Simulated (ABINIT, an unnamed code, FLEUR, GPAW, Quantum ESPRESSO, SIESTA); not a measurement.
# BN (P6_3/mmc, 8 atoms in the cell) computed with different codes at matched settings

Self-consistent single point, at a second geometry (lattice scaled by 0.98). First geometry:

```xyz
8
Lattice="2.2789 0.0000 0.0000 -1.1395 1.9736 0.0000 0.0000 0.0000 9.8424" Properties=species:S:1:pos:R:3 pbc="T T T"
B      0.0000     1.3157     1.6831
B      1.1395     0.6579     6.6043
B      1.1395     0.6579     8.1594
B      0.0000     1.3157     3.2382
N      0.0000     1.3157     5.9212
N      1.1395     0.6579     1.0000
N      1.1395     0.6579     3.9212
N      0.0000     1.3157     8.8424
```

Shared settings, as the unnamed code writes them: kpoints.mp_grid.grid = 16 16 4; scf.occupations.method = fermi_dirac; scf.occupations.width = 0.136 eV. Potentials and cutoffs stand in the table.

```tsv
code	model	ΔF from the first geometry (meV/atom)	pressure (GPa)	largest force (eV/Å)	cutoff
ABINIT	PBE, PAW (JTH v2.0 PBE PAW)	228.8	132.16	7.367	707 eV
SIESTA	GGA PBE, numerical atomic orbitals DZP, PseudoDojo PBE standard norm-conserving potentials (rewritten from UPF to PSML)	236.0	136.12	7.590	grid 350 Ry
unnamed code	PBE, default PAW files	228.2	131.06	7.377	420 eV
FLEUR	PBE, all-electron FLAPW (FLEUR), scalar-relativistic valence	232.6	–	7.420	Kmax 4.6 1/bohr
Quantum ESPRESSO	PBE, GBRV 1.5 ultrasoft (PBE) pseudopotentials	227.7	131.54	7.344	40 Ry
GPAW	PBE, GPAW PAW datasets PBE (gpaw-data 1.0.1)	229.2	–	7.373	950 eV
```

For the unnamed code (by 0.8 GPa) the energy change implies a higher mean pressure, against the two pressures, than for the other programs: a sign of finite-basis (Pulay) stress.

Size of the force on each atom (eV/Å): Sizes of forces hide their directions.

| code | B1 | B2 | B3 | B4 | N5 | N6 | N7 | N8 |
|---|---|---|---|---|---|---|---|---|
| ABINIT | 7.367 | 7.367 | 7.367 | 7.367 | 2.888 | 2.888 | 2.888 | 2.888 |
| SIESTA | 7.590 | 7.590 | 7.590 | 7.590 | 2.754 | 2.755 | 2.755 | 2.754 |
| unnamed code | 7.377 | 7.377 | 7.377 | 7.377 | 2.891 | 2.891 | 2.891 | 2.891 |
| FLEUR | 7.420 | 7.420 | 7.420 | 7.420 | 2.935 | 2.935 | 2.935 | 2.935 |
| Quantum ESPRESSO | 7.344 | 7.344 | 7.344 | 7.344 | 2.912 | 2.912 | 2.912 | 2.912 |
| GPAW | 7.373 | 7.373 | 7.373 | 7.373 | 2.872 | 2.872 | 2.872 | 2.872 |

A dash marks a value that a program does not give, or that is left out as unsure.

No clean gap comes from ABINIT, SIESTA, the unnamed code, Quantum ESPRESSO and GPAW: levels at the Fermi energy touch, overlap or are partly filled at this smearing.

The spread over the programs that give each value: ΔF from the first geometry within 8.3 meV/atom; pressure within 5.06 GPa; largest force within 0.246 eV/Å.

SIESTA uses small atom-centred bases, whose incompleteness enters pressures, forces and empty levels differently from a plane-wave cutoff. FLEUR treats all electrons, but the usual bases taken here (sphere radii, linearisation, local orbitals, empty states) were not tested for convergence, so the values are no reference for the others. The unnamed code's pressure is given at a fixed set of plane waves, as the other plane-wave codes print theirs; with its correction for the finite basis it is 132.02 GPa (the shift of 0.95 GPa shows how far the cutoff is from converged). The pressure of GPAW is left out: its cutoff lies under the one at which its stress was checked. In the pressure, SIESTA (by 4.57) lies more than 1 GPa from the median of the plane-wave programs. In the force vectors, SIESTA (by 0.220) lies more than 0.08 eV/Å from the median of the plane-wave programs.

The starting cell was generated: these elements placed on a structure prototype, without a prior relaxation; it need not be a known phase or ordering of this composition. Its lattice was rescaled by a random factor within 2.5 % of one. For this run, on top of that: lattice scaled by 0.98.

Keys are those of the unnamed code.
